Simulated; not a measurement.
The parent structure is an 8-atom supercell of BN in the h-BN type structure (space group P6_3/mmc, No. 194; a = 2.500 Å, c = 6.413 Å; layered, stacked along the Cartesian z axis) at its relaxed geometry.

Computed with DFT with PBEsol-D3(BJ), PAW potentials and a 420 eV plane-wave cutoff, no spin-orbit coupling, earlier PAW set.

One neutral defect a cell, atoms relaxed at fixed cell.

One change was made to it. Results:

```tsv
quantity	base	after
largest displacement of a host atom from its site in the perfect cell	–	0.36 Å
pressure	0.0 GPa	7.7 GPa
```

### Question
Name the change that was made.
A) H interstitial (started 2.16 Å from the nearest host atom)
B) B on a N site (antisite)
C) B interstitial (started 2.16 Å from the nearest host atom)
D) N vacancy, symmetric start

### Answer
C, B interstitial (started 2.16 Å from the nearest host atom). For comparison, the N vacancy with its symmetric start moves host atoms by at most 0.09 Å, and the H interstitial gives a lower pressure, 4.7 GPa. With the H interstitial and with the antisite, whole layers slid past each other, so the displacements there measure this glide and not the distortion around the defect.

The magnetic state is the one reached from the starting moments; the real material's order can differ, and small cells can't hold many antiferromagnetic ones. In so small a cell the defect repeats every few ångströms: this is an ordered compound, not a dilute defect. The mesh was chosen for an insulator and is coarse for the gapless case. Defects with a symmetric start kept the site's symmetry and may sit on a saddle; the others started slightly shaken. Starting moments died away, wholly or in part, for B interstitial (started 2.16 Å from the nearest host atom), B on a N site (antisite), N vacancy and H interstitial (started 2.16 Å from the nearest host atom); another magnetic solution may exist. The D3 term's C6 switches between coordination references near this geometry, which can add small steps to energies.
